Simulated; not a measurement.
# Worked sum: energy change on adding K to slab B from K (bcc)

Consider the energy change on adding K to slab B from K (bcc). Reaction: cell B + K (bcc) → cell A. The sign is products less reactants.

A: a slab of Ag (fcc, Fm-3m) cut along (110), 29 atoms, rectangular cell of 8.30 × 5.87 Å (48.7 Å²), symmetry Pmm2 within 0.02 Å, 10.8 Å thick under 16 Å of vacuum, in-plane vectors held at the crystal's; planes from bottom to top: Ag4 × 7 | K, its two faces unlike (dipole correction applied); added, foreign or displaced atoms, above the top plane: K bound to 5 Ag at 3.40–3.51 Å; against B it holds K more, on a cell with four atoms a plane. Spin state of A with PBE: run without spin.

B: a slab of Ag (fcc, Fm-3m) cut along (110), 28 atoms, rectangular cell of 8.30 × 5.87 Å (48.7 Å²), symmetry Pmmm within 0.02 Å, 8.6 Å thick under 16 Å of vacuum, in-plane vectors held at the crystal's; planes from bottom to top: Ag4 × 7; all atoms within 0.5 Å of the crystal's sites, so no reconstruction; spin state with PBE: run without spin.

Setting: static, neutral cells (PAW) whose structures rest at the PBE level. The program runs with its PAW set soft_1. Other levels take these structures. The lattices are those relaxed with PBE, so at other levels the solids can be strained, which adds to the spread. Larger cells are relaxed from a start prepared with the learned potential CHGNet, on a coarser mesh till forces fall under 0.03 eV/Å, which some starts already meet. A dispersion term (D3(BJ), or D4 for r2SCAN) was computed beside these levels and is taken off wherever the name lacks it. Space groups of crystals are read within 0.01 Å. Cell A has symmetry Pmm2 within 0.02 Å and got no random move, so less symmetric positions, which may lie lower, weren't tried.

Total energies of the cells in eV, at zero smearing width. They compare only within one column; the weights balance every element.

```csv
cell,atoms,weight,r2SCAN,r2SCAN+D4
A: Ag(110) slab with K,29,+1,-214448.92297,-214453.03931
B: Ag(110) slab,28,−1,-212905.51654,-212909.54366
K (bcc),1,−1,-1542.47861,-1542.49950
```

r2SCAN: (-214448.92297) − (-212905.51654) − (-1542.47861) = -0.928 eV.

r2SCAN+D4: (-214453.03931) − (-212909.54366) − (-1542.49950) = -0.996 eV.

What follows from the r2SCAN value: Per mole of the reaction as written, -0.928 eV × 96.485 = -89.5 kJ.
